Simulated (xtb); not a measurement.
xtb 6.7.1, GFN2-xTB: Ni(F)(hfac)(NH3)2, charge 0, multiplicity 3, 24 atoms. The geometry is a generated start, not checked to be a minimum at this level.

| Item | Value |
|---|---|
| method | GFN2-xTB |
| --acc | 1 (default) |
| --etemp (K) | 300 (default) |
| detailed input (--input) | none: ANC optimiser, Lindh (1995) Hessian, microcycle=20, maxdispl=1.0, hlow=0.01 (default) |
| basis functions | 81 |
| valence electrons | 108 |

```xyz
24

Ni     1.1508    -0.4075    -0.6954
F      1.5477     1.3030    -1.3164
F      0.7610     1.6287     3.3684
C     -0.3893     1.0068     3.0985
F     -1.3799     1.8672     3.3583
F     -0.5066     0.0029     3.9900
C     -0.4098     0.4450     1.6557
C     -1.6368     0.4779     0.9909
C     -1.7380    -0.0058    -0.3158
C     -3.1466     0.1227    -0.9467
F     -3.1798    -0.3446    -2.1956
F     -4.0610    -0.5681    -0.2446
F     -3.5698     1.3929    -0.9821
O     -0.8630    -0.5282    -1.0263
O      0.6756    -0.0134     1.2567
H     -2.4994     0.9134     1.4646
N      3.1771    -0.6408    -0.0264
H      3.1313    -0.7826     0.9802
H      3.5263     0.3036    -0.1923
H      3.8229    -1.3108    -0.4318
N      1.4028    -1.1742    -2.6882
H      0.4900    -1.5214    -2.9740
H      2.1115    -1.8574    -2.9321
H      1.5828    -0.3092    -3.1958
```

Charge 0 and multiplicity 3 are set for this test and not shown to be the ground state. GFN-xTB has no spin term: --uhf 2 sets the occupations alone.

The structure is relaxed from this start with --opt LEVEL for the levels crude, sloppy, loose, lax, normal, tight, vtight, extreme, once each. Up to the end of the extreme run atoms move by at most 0.70 Å along an axis.

Which level is enough to come within 5 meV of the tightest end point?

lax: 19 cycles against 51, ending 3.5 meV above.

```csv
level,cycles,energy above the extreme run (meV),gradient norm (eV/Å)
crude,1,18,0.19
sloppy,1,18,0.19
loose,1,18,0.19
lax,19,3.5,0.10
normal,31,0.30,0.027
tight,37,0.059,0.016
vtight,50,under 0.01,0.0036
extreme,51,—,0.0025
```
